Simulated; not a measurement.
A computed series for Na: element substitutions

Consider Na in the bcc (W type) structure (space group Im-3m, No. 229; a = 4.171 Å).

Each row replaces one element on all its sites; cell and atoms are relaxed.

Levels (PAW): PBEsol (420 eV, without spin-orbit coupling); r2SCAN (500 eV, without spin-orbit coupling).

Pressures by level, all at the geometries relaxed with PBEsol:

```json
[
 {"case": "base", "PBEsol": "0.0 GPa", "r2SCAN": "0.3 GPa"},
 {"case": "Na → H", "PBEsol": "0.0 GPa", "r2SCAN": "0.4 GPa"},
 {"case": "Na → Cs", "PBEsol": "0.0 GPa", "r2SCAN": "0.3 GPa"}
]
```

Single points use the geometry relaxed with PBEsol. Their cutoffs differ, which shifts pressures a little. The H cell is hypothetical: it holds bcc atomic, metallic hydrogen, whereas real hydrogen at low pressure consists of H2 molecules. Whether these cells are dynamically stable was not tested. The final runs are not spin-polarised.
